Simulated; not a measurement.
A 95-atom cell of N on the O site + N on the O site (second shell) + O vacancy in polar orthorhombic ZrO2, charge 0, off equilibrium (a step of a relaxation). Method: PBE, PAW (plane waves to 420 eV). 2×2×2 shifted k-points, no spin polarisation. The relaxation began from host sites, with small random moves.

```
95
Lattice="10.648 0.000 0.000 0.000 10.196 0.000 0.000 0.000 10.256" Properties=species:S:1:pos:R:3 pbc="T T T"
Zr     0.180     1.405     1.358
Zr     2.553     1.370     3.872
Zr     2.829     3.794     1.297
Zr     5.160     3.742     3.885
N      0.711     0.291     3.191
O      1.206     2.716    -0.004
O      1.996     0.313     0.596
O      3.390     4.765     3.142
O      3.903     2.358     0.100
O      4.139     2.323     2.648
O      4.594     4.763     0.584
Zr     0.138     1.360     6.512
Zr     2.499     1.346     9.020
Zr     2.832     3.748     6.457
Zr     5.165     3.745     9.029
O      0.721     0.326     8.270
O      1.159     2.754     5.212
O      1.450     2.725     7.744
O      1.899     0.309     5.675
O      3.384     4.774     8.281
O      3.820     2.383     5.146
O      4.113     2.369     7.744
O      4.610     4.766     5.709
Zr     0.155     6.449     1.331
Zr     2.499     6.451     3.885
Zr     2.765     8.841     1.328
Zr     5.164     8.833     3.890
O      0.724     5.427     3.140
O      1.203     7.820     0.047
O      1.413     7.849     2.648
O      1.942     5.429     0.593
N      3.429     9.900     3.164
O      3.863     7.462     0.057
O      4.124     7.468     2.628
O      4.563     9.883     0.543
Zr     0.160     6.453     6.449
Zr     2.502     6.461     9.019
Zr     2.828     8.836     6.450
Zr     5.166     8.834     9.018
O      0.715     5.428     8.271
O      1.209     7.819     5.178
O      1.465     7.820     7.742
O      1.948     5.434     5.711
O      3.375     9.862     8.277
O      3.873     7.470     5.187
O      4.117     7.464     7.754
O      4.604     9.862     5.704
Zr     5.489     1.351     1.322
Zr     7.814     1.353     3.893
Zr     8.140     3.739     1.329
Zr    10.480     3.740     3.953
O      6.045     0.331     3.157
O      6.528     2.734     0.053
O      6.777     2.721     2.614
O      7.260     0.339     0.588
O      8.702     4.774     3.148
O      9.187     2.381     0.058
O      9.458     2.423     2.590
O      9.928     4.775     0.586
Zr     5.483     1.351     6.465
Zr     7.828     1.347     9.020
Zr     8.146     3.742     6.466
Zr    10.478     3.748     9.018
O      6.038     0.336     8.274
O      6.523     2.731     5.178
O      6.786     2.728     7.740
O      7.257     0.327     5.715
O      8.716     4.763     8.277
O      9.181     2.377     5.185
O      9.442     2.369     7.755
O      9.923     4.773     5.718
Zr     5.494     6.452     1.334
Zr     7.817     6.458     3.899
Zr     8.140     8.842     1.329
Zr    10.431     8.824     3.913
O      6.041     5.437     3.147
O      6.521     7.827     0.062
O      6.777     7.830     2.619
O      7.258     5.433     0.590
O      8.726     9.824     3.108
O      9.197     7.466     0.055
O      9.447     7.478     2.616
O      9.911     9.807     0.579
Zr     5.488     6.445     6.462
Zr     7.829     6.448     9.017
Zr     8.149     8.833     6.455
Zr    10.478     8.846     9.025
O      6.046     5.421     8.275
O      6.529     7.820     5.192
O      6.791     7.827     7.747
O      7.260     5.423     5.717
O      8.702     9.858     8.281
O      9.197     7.471     5.189
O      9.447     7.470     7.739
O      9.945     9.812     5.734
```

Problem. Which atoms (counted from 1) feel the largest forces, and how much energy is released by the end of this relaxation?

Solution. 
| atom | Fx | Fy | Fz | size (eV/Å) |
|---|---|---|---|---|
| Zr1 | -1.07 | -3.57 | -0.78 | 3.81 |
| N5 | 1.10 | 3.12 | -1.32 | 3.56 |
| Zr2 | -0.78 | -3.25 | 0.01 | 3.34 |
| O6 | 0.51 | 0.21 | 2.03 | 2.10 |
| O7 | -1.08 | 1.51 | -0.63 | 1.96 |
Relaxation lowers the energy by 3.46 eV.
